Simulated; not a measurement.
The parent structure is SnSe in the rock salt structure (space group Fm-3m, No. 225).

SnSe is modelled in the cubic space group Fm-3m (No. 225), the rock salt structure, Pearson symbol cF8. Conventional cell: a = b = c = 6.019 Å, α = β = γ = 90.00°. Sn on 4a is surrounded by 6 Se at 3.010 Å (octahedral). Se on 4b sees 6 Sn at 3.010 Å (octahedral). (Neighbours: up to the widest gap in distance over summed covalent radii, below 1.35, at either atom; cation-cation and far metal-metal contacts left out.)
(The calculation used a cell of 2 atoms; values per cell refer to that cell.)

Method: Kohn–Sham DFT with the r2SCAN functional, run with PAW and 500 eV plane waves, spin-orbit coupling left out, earlier PAW set.

Now apply this change: hole doping at 1.5×10^21 cm⁻³ (0.0818 per cell), with a uniform compensating background at fixed cell and a 300 K Fermi–Dirac width.

Question: Predict the new Fermi level from band edge.

Answer: The Fermi level relative to the doped band's edge (positive inside the band; to 0.05 eV) comes out as +0.45 eV.

Carriers are added with a uniform compensating background; total energy and stress of such cells depend on the potential's zero and are not compared; many-body gap narrowing is missing at this level. Whether these cells are dynamically stable was not tested. The zero or small gap of SnSe can change with the level of theory.
